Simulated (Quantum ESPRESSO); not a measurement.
```yaml
crystal:
  lattice:
    - [4.29819, 0.00000, 0.00000]
    - [0.00000, 4.29819, 0.00000]
    - [0.00000, 0.00000, 11.02366]
  atoms:
    - { symbol: Sn, position: [0.50000, 0.00000, 0.38584] }
    - { symbol: Sn, position: [0.00000, 0.50000, 0.62777] }
    - { symbol: Se, position: [0.50000, 0.00000, 0.61604] }
    - { symbol: Se, position: [0.00000, 0.50000, 0.38396] }
```

Method of the run: LDA (PZ), GBRV 1.5 ultrasoft (LDA) pseudopotentials (plane waves; Quantum ESPRESSO 7.5).

The set-up and first iterations of a Quantum ESPRESSO log for SnSe (P4mm, 4 atoms in the cell):

```
     Message from routine setup:
     using ibrav=0 with symmetry is DISCOURAGED, use correct ibrav instead
     G-vector sticks info
     --------------------
     sticks:   dense  smooth     PW     G-vecs:    dense   smooth      PW
     Sum        1049     845    241                65637    47007    6973

     bravais-lattice index     =            0
     lattice parameter (alat)  =       8.1224  a.u.
     unit-cell volume          =    1374.3359 (a.u.)^3
     number of atoms/cell      =            4
     number of atomic types    =            2
     number of electrons       =        40.00
     number of Kohn-Sham states=           24
     kinetic-energy cutoff     =      40.0000  Ry
     charge density cutoff     =     200.0000  Ry
     scf convergence threshold =      1.0E-11
     mixing beta               =       0.7000
     number of iterations used =            8  plain     mixing
     energy convergence thresh.=      1.0E-04
   [... lines left out ...]
                                                       1.300   1.300

     atomic species   valence    mass     pseudopotential
     Sn               14.00   118.71000     Sn( 1.00)
     Se                6.00    78.97100     Se( 1.00)

      8 Sym. Ops. (no inversion) found ( 4 have fractional translation)

   Cartesian axes

     site n.     atom                  positions (alat units)
         1        Sn     tau(   1) = (   0.5000000   0.0000000   0.9895655  )
         2        Sn     tau(   2) = (   0.0000000   0.5000000   1.6100570  )
         3        Se     tau(   3) = (   0.5000000   0.0000000   1.5799727  )
         4        Se     tau(   4) = (   0.0000000   0.5000000   0.9847515  )

     number of k points=     3  Fermi-Dirac smearing, width (Ry)=  0.0037
                       cart. coord. in units 2pi/alat
        k(    1) = (   0.0000000   0.0000000   0.0000000), wk =   0.2222222
        k(    2) = (   0.0000000   0.3333333   0.0000000), wk =   0.8888889
        k(    3) = (   0.3333333   0.3333333   0.0000000), wk =   0.8888889

     Dense  grid:    65637 G-vectors     FFT dimensions: (  40,  40,  96)

     Smooth grid:    47007 G-vectors     FFT dimensions: (  36,  36,  90)

     Initial potential from superposition of free atoms

     starting charge      37.9998, renormalised to      40.0000

     negative rho (up, down):  3.126E-06 0.000E+00
     Self-consistent Calculation

     iteration #  1     ecut=    40.00 Ry     beta= 0.70

     total energy              =    -403.79030895 Ry
     estimated scf accuracy    <       1.21776928 Ry

     iteration #  2     ecut=    40.00 Ry     beta= 0.70

     total energy              =    -404.11286087 Ry
     estimated scf accuracy    <       0.51059502 Ry

     iteration #  3     ecut=    40.00 Ry     beta= 0.70

     total energy              =    -404.22046531 Ry
     estimated scf accuracy    <       0.07753101 Ry
```

### Question
How does the run end?

### Answer
The relaxation ended unconverged: BFGS gave up after 20 scf cycles with a gradient error of 2.4E-04 Ry/Bohr, still above the force threshold of 3.9E-05 Ry/Bohr, though the log closes with JOB DONE. It gives no final result for the task that was set. Warnings to mind: c_bands:  1 eigenvalues not converged; c_bands:  5 eigenvalues not converged; c_bands:  3 eigenvalues not converged. The log goes on:

```
   [... 9 blocks of this kind left out ...]

     iteration # 13     ecut=    40.00 Ry     beta= 0.70

     total energy              =    -404.24494592 Ry
     estimated scf accuracy    <          5.7E-11 Ry

     iteration # 14     ecut=    40.00 Ry     beta= 0.70
     End of self-consistent calculation

     the Fermi energy is     2.2374 ev

!    total energy              =    -404.24494592 Ry
     estimated scf accuracy    <          4.5E-12 Ry
     smearing contrib. (-TS)   =      -0.00000018 Ry
     internal energy E=F+TS    =    -404.24494574 Ry

     convergence has been achieved in  14 iterations

     Forces acting on atoms (cartesian axes, Ry/au):

     atom    1 type  1   force =     0.00000000    0.00000000   -0.04191154
     atom    2 type  1   force =     0.00000000    0.00000000   -0.00661957
     atom    3 type  2   force =     0.00000000    0.00000000    0.05562622
     atom    4 type  2   force =     0.00000000    0.00000000   -0.00709512

     Total force =     0.070321     Total SCF correction =     0.000011

     BFGS Geometry Optimization
     Energy error            =      4.9E-03 Ry
     Gradient error          =      5.6E-02 Ry/Bohr

     number of scf cycles    =   1
   [... lines left out ...]
     the Fermi energy is     2.3212 ev
!    total energy              =    -404.25464391 Ry
     Total force =     0.000290     Total SCF correction =     0.000000
   [... lines left out ...]

     bfgs failed after  20 scf cycles and  15 bfgs steps, convergence not achieved
     (criteria: energy <  1.0E-04 Ry, force <  3.9E-05 Ry/Bohr)

     End of BFGS Geometry Optimization

     Final energy             =    -404.2546439088 Ry

     File ./work/snse.bfgs deleted, as requested
Begin final coordinates

ATOMIC_POSITIONS (crystal)
Sn               0.5000000000        0.0000000000        0.3857032499
Sn               0.0000000000        0.5000000000        0.6211432839
Se               0.5000000000        0.0000000000        0.6314540361
Se               0.0000000000        0.5000000000        0.3753064301
End final coordinates

   JOB DONE.
```

The starting cell comes from a database of computed structures (which also holds hypothetical and non-ambient phases and stackings), without a prior relaxation at this level. Its lattice was rescaled by up to half a per cent. For this run, on top of that: one atom moved by 0.15 angstrom.

The run was DFT, LDA (PZ), plane waves, GBRV 1.5 ultrasoft (LDA) pseudopotentials. Main settings of its input:

- ecutwfc: 40 Ry
- ecutrho: 200 Ry
- occupations: smearing
- smearing: fd
- degauss: 0.0036749 Ry
- potentials: {Sn: sn_lda_v1.4.uspp.F.UPF, Se: se_lda_v1.uspp.F.UPF}
- K_POINTS: automatic 3 3 1 0 0 0
- forc_conv_thr: 3.9e-05 Ry/bohr
- conv_thr: 1e-11 Ry
